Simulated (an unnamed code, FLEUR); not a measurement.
An unnamed-code input for a self-consistent single point of NaYS2 (R-3m, 4 atoms in the cell) (DFT, LDA (PW92), plane waves, default PAW files made with PBE):

Unnamed-code input:
```yaml
crystal:
  lattice:
    - [1.987760, 1.147634, 6.600860]
    - [-1.987760, 1.147634, 6.600860]
    - [0.000000, -2.295268, 6.600860]
  atoms:
    - { symbol: Na, position_ang: [0.000000, 0.000000, 0.000000] }
    - { symbol: Y, position_ang: [0.000000, 0.000000, 9.901290] }
    - { symbol: S, position_ang: [0.000000, 0.000000, 4.810443] }
    - { symbol: S, position_ang: [0.000000, 0.000000, 14.992137] }
kpoints:
  mp_grid: { grid: [7, 7, 7] }
hamiltonian:
  xc: lda
  pseudopotentials: { kind: paw }
scf:
  occupations: { method: fixed }
output:
  forces: true
  eigenvalues: true
  stress: true
```

Translate this input to FLEUR.

One input that does it, except for the stress, which this FLEUR run doesn't give (others would too):

Input of the input generator:

```
NaYS2
&input film=f /
0.2844316433 0.1642166859 0.9445271411
-0.2844316433 0.1642166859 0.9445271411
0.0000000000 -0.3284333717 0.9445271411
13.2064151931
1.0 1.0 1.0

4
11 0.0000000000 0.0000000000 0.0000000000
39 0.5000000000 0.5000000000 0.5000000000
16 0.2429200000 0.2429200000 0.2429200000
16 0.7570800000 0.7570800000 0.7570800000

&comp jspins=1 /
&exco xctyp='vwn' /
&kpt div1=7 div2=7 div3=7 /
&end /
```

```xml
<?xml version="1.0" encoding="UTF-8" standalone="no"?>
<fleurInput fleurInputVersion="0.39">
   <comment>
      NaYS2                                                                                               
   </comment>
   <calculationSetup>
      <cutoffs Kmax="4.2" Gmax="14.7" GmaxXC="14.7" numbands="0"/>
      <scfLoop itmax="80" minDistance="0.00001" maxIterBroyd="40" imix="Anderson" alpha="0.05" precondParam="0.0" spinf="2.0"/>
      <coreElectrons ctail="T" frcor="F" kcrel="0" coretail_lmax="0"/>
      <xcFunctional name="vwn" relativisticCorrections="F"/>
      <magnetism jspins="1"/>
      <soc l_soc="F" theta="0.0" phi="0.0" spav="F"/>
      <expertModes spex="0" secvar="F"/>
      <geometryOptimization l_f="T" forcealpha="1.0" forcemix="BFGS" epsdisp="0.00001" epsforce="0.00001"/>
      <ldaU l_linMix="F" mixParam="0.05" spinf="1.0"/>
   </calculationSetup>
   <cell>
      <bzIntegration valenceElectrons="32.0" mode="hist" fermiSmearingEnergy="0.0001">
         <kPointListSelection listName="default-1"/>
         <!-- k-points included here -->
         <xi:include xmlns:xi="http://www.w3.org/2001/XInclude" href="kpts.xml"> </xi:include>
      </bzIntegration>
      <!-- symmetry operations included here -->
      <xi:include xmlns:xi="http://www.w3.org/2001/XInclude" href="sym.xml"> </xi:include>
      <bulkLattice scale="1.0">
         <bravaisMatrix>
            <row-1>    3.7563223754755195     2.1687137356302904    12.4738175865183472</row-1>
            <row-2>   -3.7563223754755195     2.1687137356302904    12.4738175865183472</row-2>
            <row-3>    0.0000000000000000    -4.3374274699399393    12.4738175865183472</row-3>
         </bravaisMatrix>
      </bulkLattice>
   </cell>
   <atomSpecies>
      <species name="Sodium (Na)" element="Na" atomicNumber="11">
         <mtSphere radius="2.68" gridPoints="925" logIncrement="0.012"/>
         <atomicCutoffs lmax="10" lnonsphr="8"/>
         <electronConfig flipSpins="F">
            <coreConfig>(1s1/2)</coreConfig>
            <valenceConfig>(2s1/2) (2p1/2) (2p3/2) (3s1/2)</valenceConfig>
            <stateOccupation state="(3s1/2)" spinUp="0.5" spinDown="0.5"/>
         </electronConfig>
         <energyParameters s="3" p="3" d="3" f="4"/>
         <lo type="SCLO" l="0" n="2" eDeriv="0"/>
         <lo type="SCLO" l="1" n="2" eDeriv="0"/>
      </species>
      <species name="Yttrium (Y)" element="Y" atomicNumber="39">
         <mtSphere radius="2.68" gridPoints="925" logIncrement="0.014"/>
         <atomicCutoffs lmax="10" lnonsphr="8"/>
         <electronConfig flipSpins="F">
            <coreConfig>(1s1/2) (2s1/2) (2p1/2) (2p3/2) (3s1/2) (3p1/2) (3p3/2) (3d3/2) (3d5/2)</coreConfig>
            <valenceConfig>(4s1/2) (4p1/2) (4p3/2) (5s1/2) (4d3/2) (4d5/2)</valenceConfig>
            <stateOccupation state="(4d3/2)" spinUp="0.2" spinDown="0.2"/>
            <stateOccupation state="(4d5/2)" spinUp="0.3" spinDown="0.3"/>
         </electronConfig>
         <energyParameters s="5" p="5" d="4" f="4"/>
         <lo type="SCLO" l="0" n="4" eDeriv="0"/>
         <lo type="SCLO" l="1" n="4" eDeriv="0"/>
      </species>
      <species name="Sulfur (S)" element="S" atomicNumber="16">
         <mtSphere radius="1.92" gridPoints="661" logIncrement="0.017"/>
         <atomicCutoffs lmax="8" lnonsphr="6"/>
         <electronConfig flipSpins="F">
            <coreConfig>(1s1/2) (2s1/2) (2p1/2) (2p3/2)</coreConfig>
            <valenceConfig>(3s1/2) (3p1/2) (3p3/2)</valenceConfig>
            <stateOccupation state="(3p1/2)" spinUp="0.6666666666667" spinDown="0.6666666666667"/>
            <stateOccupation state="(3p3/2)" spinUp="1.3333333333333" spinDown="1.3333333333333"/>
         </electronConfig>
         <energyParameters s="3" p="3" d="3" f="4"/>
      </species>
   </atomSpecies>
   <atomGroups>
      <atomGroup species="Sodium (Na)">
         <relPos label="                   1">.0000000000 .0000000000 .0000000000</relPos>
         <force calculate="T" relaxXYZ="TTT"/>
      </atomGroup>
      <atomGroup species="Yttrium (Y)">
         <relPos label="                   2">1.000/2.000 1.000/2.000 1.000/2.000</relPos>
         <force calculate="T" relaxXYZ="TTT"/>
      </atomGroup>
      <atomGroup species="Sulfur (S)">
         <relPos label="                   3">.2429200000 .2429200000 .2429200000</relPos>
         <relPos label="                   4">-.2429200000 -.2429200000 -.2429200000</relPos>
         <force calculate="T" relaxXYZ="TTT"/>
      </atomGroup>
   </atomGroups>
   <output dos="F" band="F" slice="F">
      <checks vchk="F" cdinf="F"/>
      <bandDOS minEnergy="-.5*Htr" maxEnergy="0.5*Htr" sigma="0.015" storeEVData="T"/>
      <vacuumDOS vacdos="F" integ="F" star="F" nstars="0" locx1="0.0" locy1="0.0" locx2="0.0" locy2="0.0" nstm="0" tworkf="0.0"/>
      <unfoldingBand unfoldBand="F" supercellX="1" supercellY="1" supercellZ="1"/>
      <plotting iplot="0" polar="F">
         <plot TwoD="T" vec1="  1.0  0.0  0.0" vec2="  0.0  1.0  0.0" vec3="  0.0  0.0  1.0" zero="  0.0  0.0  0.0" file="plot"/>
      </plotting>
      <chargeDensitySlicing numkpt="0" minEigenval="0.0" maxEigenval="0.0" nnne="0" pallst="F"/>
      <specialOutput eonly="F"/>
      <magneticCircularDichroism mcd="F" energyLo="-10.0" energyUp="0.0"/>
   </output>
  <!-- We include the file relax.xml here to enable relaxations (see documentation) -->
  <xi:include xmlns:xi="http://www.w3.org/2001/XInclude" href="relax.xml"> <xi:fallback/> </xi:include>
</fleurInput>
```

Basis, cutoffs, solver keys and any potentials are the target program's own. This input uses DFT, LDA (Vosko-Wilk-Nusair), all-electron FLAPW (FLEUR), scalar-relativistic valence. LDA parametrisations can differ slightly between programs.

The starting cell comes from a database of computed structures (which also holds hypothetical and non-ambient phases and stackings), without a prior relaxation at this level.
